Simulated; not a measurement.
# Ag, response to strain

The parent structure is Ag in the fcc (Cu type) structure (space group Fm-3m, No. 225; relaxed with 0.1 eV smearing).

```xyz
1
Lattice="0.0000 2.0745 2.0745 2.0745 0.0000 2.0745 2.0745 2.0745 0.0000" Properties=species:S:1:pos:R:3 pbc="T T T"
Ag     0.0000     0.0000     0.0000
```

Cartesian axes are those of the cell as printed.

Strains are applied to the cell and any free atomic positions relax; under stress the whole cell relaxes.

The values are results of PBE/PAW, scalar-relativistic without spin-orbit coupling, earlier PAW set, not measurements.

Candidates:
(a) uniaxial strain ε_xx = −1.43 %
(b) strain tensor (xx, yy, zz, yz, xz, xy) = (−2.46, +0.38, +0.91, +1.28, +0.31, −0.76) %
(c) uniaxial stress, 3 GPa tension along x
(d) uniaxial strain ε_xx = +3.05 %

Notes on the quantities. energy relative to the base: free energy F.

Problem. Order them by energy relative to the base, lowest first.

Solution. (a) uniaxial strain ε_xx = −1.43 % (+1.3 meV/atom), (b) strain tensor (xx, yy, zz, yz, xz, xy) = (−2.46, +0.38, +0.91, +1.28, +0.31, −0.76) % (+3.8 meV/atom), (d) uniaxial strain ε_xx = +3.05 % (+5.3 meV/atom), (c) uniaxial stress, 3 GPa tension along x (+9.2 meV/atom)

Beyond what the load breaks, stability against distortions was not tested.
